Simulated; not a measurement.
The reference is GaN in the zinc blende structure (space group F-43m, No. 216).

```
CELL_PARAMETERS angstrom
      0.00000     2.27425     2.27425
      2.27425     0.00000     2.27425
      2.27425     2.27425     0.00000
ATOMIC_POSITIONS crystal
  Ga 0.00000 0.00000 0.00000
  N  0.25000 0.25000 0.25000
```

Cartesian axes are those of the cell as printed.

The values are results of PBE/PAW, no spin-orbit coupling, not measurements.

Base values:

```
Property                         Value
-----------------------------  -------
Shortest interatomic distance  1.970 Å
Band gap                       1.54 eV
```

Perturbation: the cell is compressed by 2.50 % along z with no lateral relaxation, atoms relaxed at fixed cell.

Question: What does the calculation give for the shortest interatomic distance, band gap and energy relative to the base after the change?

Answer: The shortest interatomic distance drops by 0.0163 Å to 1.953 Å; the band gap rises by 0.09 eV to 1.63 eV; the energy increases by 5.9 meV/atom.

The cells carry an imposed strain or load. No phonon test of stability was made. This is not the structure that GaN has at room temperature and ambient pressure.
